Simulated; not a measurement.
# Rb, response to strain

Base system: Rb in the bcc (W type) structure (space group Im-3m, No. 229; a = 5.5713 Å; relaxed with 0.1 eV smearing). Axes: x, y, z lie along the cube axes.

Strains are applied to the cell and any free atomic positions relax.

Calculations: plane-wave PAW DFT at the PBEsol level (unnamed code 420 eV), no SOC.

Notes on the quantities. energy relative to the base: free energy F; pressure: mean of the normal stresses, compression positive.

```csv
case,energy relative to the base,volume per atom,pressure
base,0 meV/atom,86.46 Å³,0.0 GPa
uniaxial strain ε_zz = −3.00 %,+0.8 meV/atom,83.87 Å³,0.1 GPa
uniaxial strain ε_zz = −2.50 %,+0.6 meV/atom,84.30 Å³,0.1 GPa
uniaxial strain ε_zz = −2.00 %,(withheld),84.73 Å³,0.1 GPa
uniaxial strain ε_zz = −1.00 %,+0.1 meV/atom,85.60 Å³,0.0 GPa
uniaxial strain ε_zz = +0.50 %,0.0 meV/atom,86.90 Å³,0.0 GPa
uniaxial strain ε_zz = +1.00 %,+0.1 meV/atom,87.33 Å³,0.0 GPa
uniaxial strain ε_zz = +1.50 %,+0.2 meV/atom,87.76 Å³,0.0 GPa
uniaxial strain ε_zz = +2.50 %,(withheld),88.63 Å³,-0.1 GPa
uniaxial strain ε_zz = +3.00 %,(withheld),89.06 Å³,-0.1 GPa
```

Question: Complete the table.

Answer: 
- uniaxial strain ε_zz = −2.00 %, energy relative to the base: +0.4 meV/atom
- uniaxial strain ε_zz = +2.50 %, energy relative to the base: +0.5 meV/atom
- uniaxial strain ε_zz = +3.00 %, energy relative to the base: +0.7 meV/atom

Stability against distortions was not tested. The final runs are not spin-polarised.
